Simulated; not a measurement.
Consider W in the bcc (W type) structure (space group Im-3m, No. 229; a = 3.169 Å).

The other end (x = 1) is Ta in the bcc (W type) structure (space group Im-3m, No. 229): 18.05 Å³/atom, gap zero.

Method: DFT with r2SCAN, PAW potentials and a 500 eV plane-wave cutoff, without spin-orbit coupling.

One thing is altered: a fraction x = 0.667 of the W sites is given to Ta, ordered in a cell of 3 atoms (starting symmetry P-3m1) and fully relaxed.

Starting cell:

```yaml
crystal:
  lattice:
    - [-1.63045, 1.63045, 1.63045]
    - [-3.26091, -3.26091, 0.00000]
    - [3.26091, 0.00000, 3.26091]
  atoms:
    - { symbol: Ta, position: [0.00000, 0.00000, 0.00000] }
    - { symbol: Ta, position: [0.66667, 0.33333, 0.66667] }
    - { symbol: W, position: [0.33333, 0.66667, 0.33333] }
```

What happens to the mixing energy and deviation of the volume from the linear?

The mixing energy is -0.06 eV/atom (to 0.01 eV only: unlike meshes or grids); the deviation of the volume from the linear (Vegard-type) interpolation amounts to -0.8 %.

Each cell is one ordered arrangement of few atoms, which overstates ordering effects compared with a random alloy. Whether these cells are dynamically stable was not tested. The final runs are not spin-polarised.
